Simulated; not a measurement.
Starting structure for a constructed model of the (100) surface of fcc Ir, a layer of Mg in place of the second plane (bottom of the slab: a bare face, its two planes held).

```
CELL_PARAMETERS angstrom
      2.73720     0.00000     0.00000
      0.00000     2.73720     0.00000
      0.00000     0.00000    26.00000
ATOMIC_POSITIONS crystal
  Ir 0.50000 0.50000 0.31390
  Ir 0.00000 0.00000 0.38834
  Ir 0.50000 0.50000 0.46278
  Ir 0.00000 0.00000 0.53722
  Mg 0.50000 0.50000 0.61166
  Ir 0.00000 0.00000 0.68610
```

Method: PBE (plane waves to 420 eV, PAW).

Slab: 6 atoms, 9.7 Å thick at the start (thin: gaps and levels are the slab's own); k 14x14x1, smearing 0.1 eV, dipole-corrected; 2 atoms held, the rest relaxed; held to the start's symmetry, so lower structures may exist; no spin, no spin-orbit, no U. Held atoms (counted from 1): 1, 2.

Task: Which atoms move most when this structure relaxes, how far, and what energy is gained?

Result: the energy falls by 0.093 eV. It is one candidate, not shown to be the stable structure of the face. Moves over a fifth of the largest (Å, atoms counted from 1):

```json
[
 {"atom": "Ir6", "Δx": "0.00", "Δy": "0.00", "Δz": "0.19"},
 {"atom": "Mg5", "Δx": "0.00", "Δy": "0.00", "Δz": "0.12"},
 {"atom": "Ir4", "Δx": "0.00", "Δy": "0.00", "Δz": "-0.04"}
]
```

Path of the relaxation:

```csv
step,E − E_final (eV),largest force component (eV/Å)
1,0.093,1.216
2,0.028,0.737
3,0.000,0.074
4,0.000,0.015
```
